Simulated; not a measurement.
Surface energy of the (320) surface of fcc Au in its 1x1 cell, outermost plane spacing 0.58 Å in the ideal cut, worked from total energies, which count from the potentials' own zero.

Computed with PBEsol, at the PBE geometry (plane waves to 420 eV, PAW).

Set-up: 19 atoms, 10.4 Å thick at the start (thin: gaps and levels are the slab's own); mesh 9x5x1; 0.1 eV smearing; dipole correction on; single point; on the structure that PBE left under its start's symmetry; no spin, no spin-orbit, no U.

```json
[
 {"quantity": "slab, Au19", "value": "-247129.4761 eV"},
 {"quantity": "bulk cell, Au, on the slab's in-plane mesh", "value": "-13007.0740 eV"},
 {"quantity": "area of one face", "value": "31.156 Å²"}
]
```

**Question.** What surface energy follows, as the mean over the slab's two faces?

**Answer.** the slab holds N = 19 bulk cells, so E(slab) − N·E(bulk) = 4.930 eV. Divided by 2A = 62.31 Å² this is 79.1 meV/Å², and with 1 eV/Å² = 16.02 J/m², γ = 1.27 J/m².
